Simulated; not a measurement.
Starting geometry of a relaxation of a model of amorphous C44W12, as a machine-learned potential (CHGNet) left it. It is a model cell: composition and starting density were chosen by hand, and all elements were melted together.

```yaml
crystal:
  lattice:
    - [8.96600, 0.00000, 0.00000]
    - [0.00000, 8.96600, 0.00000]
    - [0.00000, 0.00000, 8.96600]
  atoms:
    - { symbol: C, position: [0.38297, 0.52360, 0.00414] }
    - { symbol: C, position: [0.13979, 0.04183, 0.91599] }
    - { symbol: C, position: [0.63192, 0.36050, 0.91423] }
    - { symbol: C, position: [0.62988, 0.10705, 0.05873] }
    - { symbol: C, position: [0.19024, 0.28522, 0.78804] }
    - { symbol: C, position: [0.35846, 0.96947, 0.33358] }
    - { symbol: C, position: [0.67359, 0.71812, 0.28892] }
    - { symbol: C, position: [0.78042, 0.53720, 0.47996] }
    - { symbol: C, position: [0.27182, 0.51014, 0.11158] }
    - { symbol: C, position: [0.79343, 0.62642, 0.34251] }
    - { symbol: C, position: [0.24255, 0.16260, 0.87952] }
    - { symbol: C, position: [0.95725, 0.12911, 0.42880] }
    - { symbol: C, position: [0.43094, 0.47109, 0.65916] }
    - { symbol: C, position: [0.18797, 0.60465, 0.18996] }
    - { symbol: C, position: [0.29740, 0.10133, 0.28444] }
    - { symbol: C, position: [0.92271, 0.62988, 0.24874] }
    - { symbol: C, position: [0.99118, 0.00690, 0.85349] }
    - { symbol: C, position: [0.23333, 0.20502, 0.38919] }
    - { symbol: C, position: [0.15742, 0.60717, 0.58362] }
    - { symbol: C, position: [0.41198, 0.82983, 0.27421] }
    - { symbol: C, position: [0.82591, 0.78369, 0.02091] }
    - { symbol: C, position: [0.03271, 0.33723, 0.82567] }
    - { symbol: C, position: [0.01075, 0.48546, 0.89671] }
    - { symbol: C, position: [0.51543, 0.82245, 0.89707] }
    - { symbol: C, position: [0.09271, 0.53474, 0.44817] }
    - { symbol: C, position: [0.53839, 0.07130, 0.67569] }
    - { symbol: C, position: [0.55935, 0.38904, 0.60896] }
    - { symbol: C, position: [0.06633, 0.58920, 0.29699] }
    - { symbol: C, position: [0.54690, 0.77680, 0.34908] }
    - { symbol: C, position: [0.72867, 0.47675, 0.94537] }
    - { symbol: C, position: [0.69380, 0.42387, 0.53002] }
    - { symbol: C, position: [0.81655, 0.08917, 0.44405] }
    - { symbol: C, position: [0.55223, 0.79856, 0.74596] }
    - { symbol: C, position: [0.92517, 0.73918, 0.69760] }
    - { symbol: C, position: [0.20721, 0.91727, 0.98335] }
    - { symbol: C, position: [0.08439, 0.70577, 0.68319] }
    - { symbol: C, position: [0.88599, 0.10108, 0.78148] }
    - { symbol: C, position: [0.57682, 0.92000, 0.64592] }
    - { symbol: C, position: [0.08568, 0.19824, 0.44685] }
    - { symbol: C, position: [0.56590, 0.22741, 0.98121] }
    - { symbol: C, position: [0.61123, 0.07906, 0.20749] }
    - { symbol: C, position: [0.87800, 0.51466, 0.98517] }
    - { symbol: C, position: [0.89468, 0.65077, 0.08625] }
    - { symbol: C, position: [0.90570, 0.26337, 0.75812] }
    - { symbol: W, position: [0.62146, 0.86096, 0.10123] }
    - { symbol: W, position: [0.23386, 0.53401, 0.81469] }
    - { symbol: W, position: [0.54086, 0.58265, 0.85569] }
    - { symbol: W, position: [0.59031, 0.00441, 0.41278] }
    - { symbol: W, position: [0.37936, 0.07942, 0.06151] }
    - { symbol: W, position: [0.78055, 0.88301, 0.81049] }
    - { symbol: W, position: [0.94796, 0.49482, 0.64017] }
    - { symbol: W, position: [0.72588, 0.20516, 0.62504] }
    - { symbol: W, position: [0.03898, 0.75750, 0.91234] }
    - { symbol: W, position: [0.33831, 0.75433, 0.05808] }
    - { symbol: W, position: [0.44495, 0.26009, 0.78469] }
    - { symbol: W, position: [0.22011, 0.36807, 0.55642] }
```

Computed with PBE, scalar-relativistic without spin-orbit coupling (plane waves to 420 eV, PAW). Sampling: one k-point at (1/4, 1/4, 1/4); Fermi-Dirac width 0.05 eV; no spin polarisation. One k-point is coarse where levels lie close to the Fermi energy, as here: forces can move by some tenths of an eV/Å on a denser mesh. The cell may change its volume, not its shape.

Bonds are counted up to C-C 1.70 Å, C-W 2.58 Å, W-W 3.46 Å.

Q: What does the relaxation do?

A: The energy falls by 119 meV/atom in 42 steps, and the largest force component goes from 2.53 to 0.027 eV/Å. The run converged. The volume changes by -2.6 %, to 701.9 Å³ (the energy change holds a step of up to some meV/atom where a fresh plane-wave basis is taken at the new cell). Stress components of up to 1.9 GPa stay. Mean coordination at one set of cut-offs (metal atoms count anions alone where O, N, F or Cl are present): C 3.82 to 3.75, W 10.67 to 10.08. A later run seeded with moments lost them.

Q: How do the atoms move (Å, apart from the cell's own change and a common shift)?

A: 
```
atom     dx     dy     dz
----  -----  -----  -----
W48    0.83  -0.62   0.32
C6    -0.31   0.05  -0.78
C32    0.59  -0.51   0.21
C37    0.01  -0.22   0.76
C35    0.39  -0.07  -0.68
C4    -0.19   0.03   0.73
C41    0.28  -0.08   0.66
C14   -0.37   0.36  -0.47
C11    0.05   0.23  -0.60
C44   -0.26  -0.40   0.39
C12    0.14   0.16   0.57
C2     0.33   0.08  -0.45
C24    0.43  -0.33   0.04
C3    -0.14  -0.15   0.50
C26    0.49  -0.19   0.06
W55    0.42  -0.30   0.08
C17    0.28  -0.01   0.42
C13   -0.07  -0.47  -0.07
C40   -0.09  -0.12   0.45
C25    0.12   0.40  -0.18
C22   -0.39   0.00  -0.23
C5    -0.33   0.28  -0.15
W52    0.39  -0.03  -0.15
C27    0.20   0.14   0.33
C28   -0.12   0.35  -0.17
C9    -0.24   0.21  -0.22
C19   -0.01   0.32  -0.15
W56    0.04   0.26  -0.25
W54    0.12  -0.01  -0.33
W47   -0.13  -0.31  -0.04
C39    0.24   0.12   0.21
C31    0.18   0.07   0.26
C29   -0.28   0.13  -0.04
W49   -0.26   0.03  -0.16
C15   -0.15   0.16  -0.20
C33   -0.15  -0.26   0.00
W46   -0.15   0.09  -0.23
C30   -0.12  -0.15   0.21
C1    -0.22  -0.15  -0.07
C23   -0.25  -0.07  -0.08
C38   -0.05  -0.26   0.03
C20   -0.14   0.04  -0.22
W51   -0.04   0.16  -0.19
C7    -0.23   0.04   0.04
C43   -0.17   0.12  -0.09
C16   -0.17   0.12  -0.07
W53    0.05   0.12   0.17
C10   -0.19   0.07  -0.03
C21   -0.03   0.20   0.01
W45   -0.05   0.15   0.12
C8     0.04  -0.06  -0.18
C42   -0.15   0.06  -0.02
C18    0.02   0.09  -0.09
W50   -0.09   0.01  -0.07
C36   -0.06   0.09   0.02
C34   -0.05   0.01   0.10
```
